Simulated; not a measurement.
The parent structure is HgTe in the zinc blende structure (space group F-43m, No. 216; a = 6.5098 Å). Axes: x, y, z lie along the cube axes.

Computed with PBEsol (plane waves to 420 eV, PAW, without spin-orbit coupling).

Base values:

| Item | Value |
|---|---|
| Volume per atom | 34.48 Å³ |
| Pressure | 0.0 GPa |

One thing is altered: tensile biaxial strain of 0.42 % in the plane normal to [111], as in epitaxy on a mismatched substrate; the out-of-plane cell vector and the atoms relax.

Question: Estimate the effect on the valley order.

Answer: The valley order (the lowest conduction-band minima on the path, energy above the VBM, named in the base's zone) is Γ 0.02 eV; L along [111] 0.58 eV; L along [1-1-1] 0.66 eV.

Question: What happens to the volume per atom?

Answer: The volume per atom increases by 0.173 Å³ to 34.66 Å³.

Question: Predict the new energy relative to the base.

Answer: The energy is nearly the same.

Question: What happens to the pressure?

Answer: The pressure (mean of the normal stresses, compression positive) goes from zero to -0.2 GPa.

With Hg and Te present, leaving out spin-orbit coupling can change the band edges. Whether these cells are dynamically stable was not tested. The final runs are not spin-polarised. The unstrained crystal has no gap at this level: its filled and empty bands touch at Γ. The 0.02 eV at Γ under strain is smaller than the smearing width of 0.05 eV, so it doesn't establish a usable gap.

The program is an electronic-structure code.
